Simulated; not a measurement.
Troubleshooting the program: a failed run on the (001) slab of CoSi2 (cut from a parent of space group no. 225; 12 atoms in the cell). The aim is a self-consistent single point with DFT, PBEsol, plane waves, PAW files made with PBE.

Cell that was meant: a = 3.7128 Å, b = 5.2507 Å, c = 25.2975 Å, α = 90.00°, β = 90.00°, γ = 135.00°.

Part of the input:

Input:
```yaml
    - { symbol: Si, position: [0.500000, 0.500000, 0.526254] }
kpoints:
  mp_grid: { grid: [9, 9, 1] }
hamiltonain:
  xc: pbesol
  pseudopotentials: { kind: paw }
efield:
  axis: 3
  dipole_correction: true
[...]
output:
  forces: true
  eigenvalues: true
hamiltonian:
  pseudopotentials: { kind: paw, paw: { folder: ./paw } }
```

Log, with long lists cut:

```
Error: YAML parse error: error: line 21 column 1: unknown field `hamiltonain`, expected one of crystal, accuracy, basis, kpoints, hamiltonian, magnetization, projection, total_charge, correlation, batch, efield, external_charges, scf, relax, neb, saddle, md, ramp, phonons, dielectric, real_time, elastic, magnetic_configurations, gw, evaluate, workflow, output, checkpoint, execution
  --> <input>:21:1
   |
19 | kpoints:
20 |   mp_grid: { grid: [9, 9, 1] }
21 | hamiltonain:
   | ^ unknown field `hamiltonain`, expected one of crystal, accuracy, basis, kpoints, hamiltonian, magnetization, projection, total_charge, correlation, [...]
22 |   xc: pbesol
23 |   pseudopotentials: { kind: paw }
   |
```

Question: From the messages shown, name the fault and mend the input.

Answer: The program does not know the word hamiltonain. To fix it, write hamiltonian, and merge the second hamiltonian block at the end of the input into this one, since a key may stand only once. The program stopped before any SCF iteration.

The sound input it was made from differs as follows (other fixes are possible):
```diff
-hamiltonain:
+hamiltonian:
-  pseudopotentials: { kind: paw }
+  pseudopotentials: { paw: { folder: ./paw }, kind: paw }
-hamiltonian:
-  pseudopotentials: { kind: paw, paw: { folder: ./paw } }
```

With that input, the run converged in 15 iterations: free energy E − TS (on the zero of these files) -25346.3419 eV; Fermi level (on the code's own zero) 3.28 eV; largest force (vector length) 0.935 eV/Å (DFT, PBEsol, plane waves, PAW files made with PBE).

On the sound input: the starting cell comes from a database of computed structures (which also holds hypothetical and non-ambient phases and stackings), without a prior relaxation at this level. The slab is cut from that crystal, and its faces are unrelaxed. Its lattice was rescaled in the plane by a random factor within 2.5 % of one. Spin polarisation is off.
